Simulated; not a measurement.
A structure of (CdS)6/(CdSe)6 wurtzite (0001) superlattice on CdSe -3.0% off equilibrium:

```xyz
24
Lattice="4.2513 0.0000 0.0000 -2.1257 3.6817 0.0000 0.0000 0.0000 42.2573" Properties=species:S:1:pos:R:3 pbc="T T T"
Cd     0.0000     2.4545     0.0000
S      0.0000     2.4545     2.5495
Cd     2.1257     1.2272     3.3903
S      2.1257     1.2272     5.9398
Cd     0.0000     2.4545     6.7806
S      0.0000     2.4545     9.3302
Cd     2.1257     1.2272    10.1710
S      2.1257     1.2272    12.7205
Cd     0.0000     2.4545    13.5613
S      0.0000     2.4545    16.1108
Cd     2.1257     1.2272    16.9516
S      2.1257     1.2272    19.5012
Cd     0.0000     2.4545    20.3420
Se     0.0000     2.4545    23.0887
Cd     2.1257     1.2272    23.9945
Se     2.1257     1.2272    26.7413
Cd     0.0000     2.4545    27.6471
Se     0.0000     2.4545    30.3938
Cd     2.1257     1.2272    31.2996
Se     2.1257     1.2272    34.0464
Cd     0.0000     2.4545    34.9522
Se     0.0000     2.4545    37.6989
Cd     2.1257     1.2272    38.6048
Se     2.1257     1.2272    41.3515
```

Method: PBE (plane waves to 420 eV, PAW). No spin–orbit coupling. Its k-point mesh 9×9×1, Fermi–Dirac width 0.01 eV.

What forces act on the atoms (eV/Å, in the order given), and what is the pressure?


```
atom     Fx     Fy      Fz
----  -----  -----  ------
Cd1   0.000  0.000   0.105
S2    0.000  0.000   0.271
Cd3   0.000  0.000  -0.230
S4    0.000  0.000   0.243
Cd5   0.000  0.000  -0.243
S6    0.000  0.000   0.243
Cd7   0.000  0.000  -0.244
S8    0.000  0.000   0.244
Cd9   0.000  0.000  -0.244
S10   0.000  0.000   0.244
Cd11  0.000  0.000  -0.246
S12   0.000  0.000   0.281
Cd13  0.000  0.000   0.076
Se14  0.000  0.000  -0.445
Cd15  0.000  0.000   0.416
Se16  0.000  0.000  -0.425
Cd17  0.000  0.000   0.425
Se18  0.000  0.000  -0.425
Cd19  0.000  0.000   0.425
Se20  0.000  0.000  -0.426
Cd21  0.000  0.000   0.427
Se22  0.000  0.000  -0.426
Cd23  0.000  0.000   0.431
Se24  0.000  0.000  -0.477
```

Pressure: 0.69 GPa.
